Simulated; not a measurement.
**KTaO3: uniaxial strain ε_yy = +4.86 %**

The reference is KTaO3 in the cubic perovskite structure (space group Pm-3m, No. 221; a = 3.990 Å). Axes: x, y, z lie along the cube axes.

Now apply this change: the cell is stretched by 4.86 % along y with no lateral relaxation; the atoms stay on their centrosymmetric sites, which symmetry (P4/mmm) fixes, so the polar off-centring that such tension can cause in KTaO3 is excluded.

Level of theory: plane-wave PAW DFT at the r2SCAN level (unnamed code 500 eV), no spin-orbit coupling. Settings: 8×8×8 k-points, 0.05 eV Fermi–Dirac smearing.

The volume per atom goes up by 0.617 Å³ to 13.32 Å³ and the energy increases by 37 meV/atom. The pressure (mean of the normal stresses, compression positive) decreases by 8.183 GPa (0.01 GPa → -8.18 GPa) and the band gap decreases by 0.19 eV, from 2.63 eV to 2.44 eV. The gap character amounts to indirect, A → Γ and the smallest direct gap shrinks by 0.23 eV (3.27 eV → 3.04 eV). The stress (xx, yy, zz, yz, xz, xy; compression positive) amounts to (-3.56, -17.41, -3.56, 0.00, 0.00, 0.00) GPa.

Spin-orbit coupling, missing from the scalar runs, can matter with Ta. No phonon test of stability was made. k-point labels follow each cell's own Brillouin zone.
